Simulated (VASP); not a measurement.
## BP: energy against strain

BP (zinc blende, F-43m, 11.312 Å³/atom and stress up to 0.02 GPa in the relaxed cell, cube axes along x, y and z) under a strain ε along a cube axis (axis z), the other axes held. LDA in VASP (plane waves, PAW), 600 eV, 12×12×12 Γ-centred mesh, Gaussian smearing 0.05 eV; ions are relaxed, or left where forces stay under 0.02 eV/Å, within the symmetry of each cell.

Here s stands for strain and y for E less E0.

```
strain (%)  E less E0 (meV/atom)
----------  --------------------
-1.50                       2.93
-1.00                       1.31
-0.50                       0.33
0.00                        0.00
0.50                        0.30
1.00                        1.22
1.50                        2.77
3.00                           ?
```

The 7 complete rows are fitted with a parabola, y against s. Least squares gives y = -0.001 - 0.0493·s + 1.2671·s². Residuals (row less fit): 0.006, -0.005, -0.010, 0.001, 0.009, 0.003, -0.006; standard error 0.009 (degrees of freedom: 4). Twice the quadratic coefficient over the volume, 2 × 1.2671 meV × 10⁴ × 0.1602 / 11.312 Å³, is the elastic constant C11 = 359 ± 1 GPa (± standard error of the fit, which holds the terms cut off).

Estimate the missing y (s = 3.00); what did the run itself give?

y = -0.001 - 0.0493 × 3.0 + 1.2671 × 3.0² = 11.255 meV/atom. The calculation gives 11.05 meV/atom, 0.205 meV/atom below the prediction (1.9 % of the range of y in the table). The row lies outside the fitted rows, so this is an extrapolation. From the scatter of the fitted rows alone, a prediction at this place has a standard error of 0.033 meV/atom, so the miss is 6.2 times that.

A polynomial of degree 3 through the 12 other runs of the series gives 11.06 there, so most of the miss is curvature that the fit leaves out. Rows are the converged runs of the series near zero and its far end; series whose fitted rows scatter by over a few per cent of the range, as at a crossing or softening among them, aren't shown in this form, nor equations of state whose B0' disagrees with the runs' pressures. Most that stay on the fit to the last digits aren't either.
